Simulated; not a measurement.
SiC (zinc blende, 3C), cut as sphere centred on an atom, 29 atoms under an ending of hydrogen, 0.83 nm across, dimers on {100} faces; geometry relaxed with PBE. The relaxation kept the symmetry of its start, so a lower minimum of less symmetry isn't excluded. With PBE the gap on the k-mesh of the run is 3.13 eV. k-points: zone centre alone; occupations: Fermi-Dirac, 0.020 eV; spin polarisation not allowed. Spin-orbit coupling is left out.

**Question.** What gap does HSE06 give on the same geometry and mesh?

**Answer.** 4.20 eV, wider by 1.06 eV.
